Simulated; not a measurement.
Base system: Nb in the bcc (W type) structure (space group Im-3m, No. 229; a = 3.3115 Å; relaxed with 0.1 eV smearing). Axes: x, y, z lie along the cube axes.

All numbers come from Kohn–Sham DFT with the PBE functional, run with PAW and 420 eV plane waves, without spin-orbit coupling.

The change: a pure shear with ε_yz = ε_zy = -0.0332, atoms relaxed at fixed cell.

Predict the stress tensor and what it implies for the stiffness.

Stress of the strained cell less that of the base (GPa, compression positive):
```
    0.6     0.0     0.0
    0.0     0.1     1.2
    0.0     1.2     0.1
```

Then −Δσ/γ with γ = 2ε = -0.0664 gives secant stiffness values (nonlinear terms included at this strain): C44 ≈ 18 GPa.

As a check, the harmonic strain energy −½ V₀ Δσ:ε is 4.5 meV/atom; the computed energy rise is 4.0 meV/atom.

Whether these cells are dynamically stable was not tested. All final runs are without spin polarisation.
